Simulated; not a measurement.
# How the formation enthalpy of CsCl-type BaS (model structure) moves with the method

No measured value is used here.

```json
[
 {"level (code)": "LDA", "value (eV/atom)": "-2.061"},
 {"level (code)": "PBE", "value (eV/atom)": "-1.923"},
 {"level (code)": "PBEsol", "value (eV/atom)": "-1.993"}
]
```

Density-functional levels without +SOC have no spin–orbit coupling, which shifts binding energies of heavy elements. Each level is taken at its own relaxed cell. The program's density-functional and Hartree–Fock values are scalar-relativistic unless marked +SOC, with PAW data made under PBE.

A model structure was made by putting elements into a prototype or built by hand; it is no filed structure, need not be a known phase, and can be a saddle point held by its symmetry.

The program is a first-principles code.
